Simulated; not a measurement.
An input (DFT with PBE, PAW potentials and a 420 eV plane-wave cutoff, no SOC):

Input:
```yaml
crystal:
  lattice:
    - [-1.5918994204, 1.5918994204, 1.6237374088]
    - [1.5918994204, -1.5918994204, 1.6237374088]
    - [1.5918994204, 1.5918994204, -1.6237374088]
  atoms:
    - { symbol: W, position: [0, 0, 0] }
basis: { ecutwfc: 420, ecutrho_ratio: 4, xc_grid: 2, fft_grid_basis: typed }
kpoints: { mp_grid: { grid: [29, 29, 29] } }
hamiltonian:
  xc: pbe
  dispersion: none
  pseudopotentials: { kind: paw }
scf: { occupations: { method: fermi_dirac, width: 0.1 }, convergence: { dr2_threshold: 0.0000000001 } }
relax: { f_tol: 0.005, max_steps: 50 }
output: { forces: true, stress: true }
checkpoint: { write: state.ck, write_every: 1000 }
```

Which symmetry and how many k-points will the program report, and about how many plane waves at Γ?

Space group I4/mmm (ITA 139) with 16 operations, k-points 1800 of 24389, and 321 plane waves at Γ.

And the final pressure?

-5.70 GPa (compression positive).

The cells carry an imposed strain or load. Whether these cells are dynamically stable was not tested. The final runs are not spin-polarised. The cell was made from W in the bcc (W type) structure (space group Im-3m, No. 229) by this change: uniaxial strain ε_zz = +2.00 %.
